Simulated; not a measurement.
Functionals compared on OH on the 1x1 (001) surface of C54 TiSi2 (cut with top plane 2 Si + Ti), one in a 1x1 cell, started at the site 'hollow Si-Si-Ti', in the program (plane waves, PAW). The structure was relaxed with PBE; the other rows are single points on it, each with its references at the same level. Cutoff 420 eV (500 eV for r2SCAN).

Host crystal: C54 TiSi2, a metal or without a clear band gap (PBE).

Model: 14-atom slab, 6.4 Å thick at the start under the adsorbate (thin: gaps and levels are the slab's own), 8x8x1 mesh, Fermi-Dirac 0.1 eV, dipole correction, 6 atoms held, the rest relaxed; no symmetry held; no spin, no spin-orbit, no U, no dispersion correction. At the end it is bonded to Ti. In PBE it is, or lies within 0.03 eV of, the lowest of the starts that converged. These notes are the PBE run's. Adsorption energies are against H2O(g) − ½ H2(g). A negative adsorption energy means that the adsorbate is more stable on the surface than in its reference.

```csv
functional,adsorption energy (eV),work function of the top face (eV),change of the work function (eV),rough cost of the single point
PBE,-1.17,3.82,0.11,–
RPBE,-1.05,3.75,0.17,around 80 core-seconds (rough)
r2SCAN,-1.36,3.88,0.19,roughly 2.3 core-minutes
```

The program is an electronic-structure code.
